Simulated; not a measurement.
**TiBe$_{12}$ (space group I4/mmm, No. 139; a cell from a computed database, its experimental status unchecked)**

TiBe$_{12}$ is taken in the tetragonal space group I4/mmm (No. 139), Pearson symbol tI26. Cell: a = 7.2986 Å, b = 7.2986 Å, c = 4.1269 Å, α = 90.00°, β = 90.00°, γ = 90.00°. Ti on 2a has 12 Be at 2.562–2.601 Å and 8 Be at 2.779 Å and 2 Ti at 4.127 Å. Be1 on 8f is surrounded by 6 Be at 2.063–2.110 Å and 4 Be at 2.222 Å and 2 Ti at 2.779 Å. Be2 on 8i is surrounded by 9 Be at 2.174–2.334 Å and 4 Be at 2.573 Å and 1 Ti at 2.562 Å. Be3 on 8j has 4 Be at 2.110 Å and 6 Be at 2.240–2.334 Å and 2 Ti at 2.601 Å. (Neighbours: up to the widest gap in distance over summed covalent radii, below 1.35, at either atom.)
(The calculation used a cell of 13 atoms; values per cell refer to that cell.)

Computed with plane-wave PAW DFT at the PBEsol level (unnamed code 420 eV), scalar-relativistic without spin-orbit coupling. Settings: 10×10×10 k-points, 0.05 eV Fermi–Dirac smearing.

| Property | Result |
|---|---|
| Volume per atom | 8.46 Å³ |
| Density | 2.36 g/cm³ |
| Band gap | zero |
| Total energy | -273.846 eV/atom (σ→0; compares only within this code and set-up) |

No phonon test of stability was made. The final runs are not spin-polarised.
